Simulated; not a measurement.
**LiFeP: response to strain**

Start from LiFeP (space group P4/nmm, No. 129; a = 3.6462 Å, c = 5.8219 Å; non-magnetic). Axes: x, y, z lie along a, b, c of the conventional cell.

Strains are applied to the cell and any free atomic positions relax; under biaxial strain the out-of-plane vector relaxes too.

All numbers come from DFT with PBEsol, PAW potentials and a 420 eV plane-wave cutoff, no SOC.

Notes on the quantities. energy relative to the base: free energy F; pressure: mean of the normal stresses, compression positive.

```json
[
 {"case": "base", "energy relative to the base": "0 meV/atom", "largest internal atomic displacement": "–", "volume per atom": "12.90 Å³", "pressure": "0.0 GPa"},
 {"case": "biaxial strain −1.85 %, plane normal [001], relaxed out of plane", "energy relative to the base": "–", "largest internal atomic displacement": "–", "volume per atom": "12.58 Å³", "pressure": "2.8 GPa"},
 {"case": "isotropic strain +0.60 %", "energy relative to the base": "+1.1 meV/atom", "largest internal atomic displacement": "0.017 Å", "volume per atom": "13.13 Å³", "pressure": "-1.4 GPa"},
 {"case": "isotropic strain +4.24 %", "energy relative to the base": "+47 meV/atom", "largest internal atomic displacement": "0.122 Å", "volume per atom": "14.61 Å³", "pressure": "-7.8 GPa"},
 {"case": "uniaxial strain ε_yy = −1.04 %", "energy relative to the base": "+0.8 meV/atom", "largest internal atomic displacement": "0.010 Å", "volume per atom": "12.77 Å³", "pressure": "1.0 GPa"}
]
```

Without a gap, meshes like the base's 13×13×8 leave anisotropic stresses uncertain by several tenths of a GPa, and small strain energies with them. Whether these cells are dynamically stable was not tested. Seeded moments were not kept for the base. The final runs are not spin-polarised.
